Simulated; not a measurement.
## 4 layers of ZrSe2, started at parallel, shifted by (1/3,2/3) (ZrSe2 octahedral (1T); facing atoms over hollows or bridges)

All values below come from PBE+D3(BJ) (plane waves to 420 eV, PAW). Scalar-relativistic, without spin–orbit coupling; PBE gaps are too small against experiment. Its k-point mesh 9×9×1, Fermi–Dirac width 0.01 eV. A dipole correction is on.

The gap between facing atomic planes is 3.06, 3.05, 3.06 Å, the step of the vacuum level across the stack (top less bottom) is 0.00 eV and the PBE gap over the mesh and listed points off it is 0.13 eV, indirect (lowest direct gap 1.04 eV). The valence and conduction edges under the vacuum level of the lower face is 5.50 and 5.37 eV.

```yaml
crystal:
  lattice:
    - [3.75505, 0.00000, 0.00000]
    - [-1.87752, 3.25197, 0.00000]
    - [0.00000, 0.00000, 39.94000]
  atoms:
    - { symbol: Se, position: [0.66667, 0.33333, 0.22602] }
    - { symbol: Zr, position: [0.00000, 0.00000, 0.26591] }
    - { symbol: Se, position: [0.33333, 0.66667, 0.30570] }
    - { symbol: Se, position: [0.00000, 0.00000, 0.38231] }
    - { symbol: Zr, position: [0.33333, 0.66667, 0.42209] }
    - { symbol: Se, position: [0.66667, 0.33333, 0.46187] }
    - { symbol: Se, position: [0.33333, 0.66667, 0.53813] }
    - { symbol: Zr, position: [0.66667, 0.33333, 0.57791] }
    - { symbol: Se, position: [0.00000, 0.00000, 0.61769] }
    - { symbol: Se, position: [0.66667, 0.33333, 0.69430] }
    - { symbol: Zr, position: [0.00000, 0.00000, 0.73409] }
    - { symbol: Se, position: [0.33333, 0.66667, 0.77398] }
```
